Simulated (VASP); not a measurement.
## HgSe: energy against strain

HgSe (zinc blende, F-43m, 30.801 Å³/atom and stress up to 0.01 GPa in the relaxed cell, cube axes along x, y and z) under a strain ε along a cube axis (axis z), the other axes held. PBE in VASP (plane waves, PAW), 480 eV, 10×10×10 Γ-centred mesh, Methfessel-Paxton smearing 0.10 eV; ions are relaxed, or left where forces stay under 0.02 eV/Å, within the symmetry of each cell. Against the start cell, which lies near the measured one, the relaxed cell differs by 9.6 % in volume; the values below rest on it.

Here s stands for strain and y for E less E0.

| strain (%) | E less E0 (meV/atom) |
|---|---|
| -3.00 | ? |
| -1.50 | 1.26 |
| -1.00 | 0.58 |
| -0.50 | 0.17 |
| 0.00 | 0.00 |
| 0.50 | 0.09 |
| 1.00 | 0.42 |
| 1.50 | 0.99 |

The 7 complete rows are fitted with a parabola, y against s. Least squares gives y = 0.003 - 0.0864·s + 0.4986·s². Residuals (row less fit): 0.006, -0.008, -0.001, -0.003, 0.006, 0.005, -0.005; standard error 0.007 (degrees of freedom: 4). The linear term is larger than the small stress of the relaxed cell allows, so most of it, and of the uneven energies at small strains of either sign, is a numerical offset (as arises when the plane-wave basis is set anew for each cell) and no property of HgSe. Twice the quadratic coefficient over the volume, 2 × 0.4986 meV × 10⁴ × 0.1602 / 30.801 Å³, is the elastic constant C11 = 51.9 ± 0.3 GPa (± standard error of the fit, which holds the terms cut off).

Predict the withheld y at s = -3.00 from the fit, and compare with the calculation.

y = 0.003 - 0.0864 × (-3.0) + 0.4986 × (-3.0)² = 4.750 meV/atom. The calculation gives 4.88 meV/atom, 0.130 meV/atom above the prediction (2.7 % of the range of y in the table). The row lies outside the fitted rows, so this is an extrapolation. From the scatter of the fitted rows alone, a prediction at this place has a standard error of 0.026 meV/atom, so the miss is 5.0 times that.

A polynomial of degree 3 through the 12 other runs of the series gives 4.87 there, so most of the miss is curvature that the fit leaves out. This level leaves no gap over 0.05 eV at strain -1.50, -1.00, -0.50, 0.00, 0.50, 1.00, 1.50 %. Spin-orbit coupling is left out, which can shift these values for the heavy elements here. Rows are the converged runs of the series near zero and its far end, less any whose ions stayed unrelaxed beside relaxed ones; series whose fitted rows scatter by over a few per cent of the range, as at a crossing or softening among them, aren't shown in this form. Most that stay on the fit to the last digits aren't either.
